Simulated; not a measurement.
**How far PBE and PBEsol part for GaP, biaxial strain −1.36 %, plane normal [001], relaxed out of plane**

Consider GaP in the zinc blende structure (space group F-43m, No. 216; a = 5.5064 Å). Axes: x, y, z lie along the cube axes.

(Cell as relaxed with PBE.)

Levels (PAW, earlier PAW set): PBE (420 eV, without spin-orbit coupling); PBEsol (420 eV, without spin-orbit coupling).

Each level relaxes its own structure.

| base | PBE | PBEsol |
|---|---|---|
| volume per atom | 20.87 Å³ | 20.11 Å³ |
| lattice parameter a | 5.506 Å | 5.439 Å |
| band gap | 1.58 eV | 1.45 eV |

Perturbation: compressive biaxial strain of 1.36 % in the plane normal to [001], as in epitaxy on a mismatched substrate; the out-of-plane cell vector and the atoms relax.

```csv
quantity,PBE,PBEsol
shift of the gap caused by the change,-0.08 eV,-0.15 eV
"pressure (mean of the normal stresses, compression positive)",12.8 kbar,13.4 kbar
shortest interatomic distance,2.372 Å,2.343 Å
band gap,1.50 eV,1.30 eV
```

PBE's shift of the gap caused by the change lies 0.07 eV above PBEsol's; PBE's pressure lies 0.6 kbar below PBEsol's; PBE's shortest interatomic distance lies 0.029 Å above PBEsol's (1.2 %); PBE's band gap lies 0.20 eV above PBEsol's. Without strain, PBE's gap is direct at Γ, while PBEsol's is indirect, from Γ to a point near X, as in real GaP. The two gap shifts therefore start from different conduction-band edges and don't compare the same transition. Neither level is exact; PBEsol is the comparison here, not a measurement.

No phonon test of stability was made.
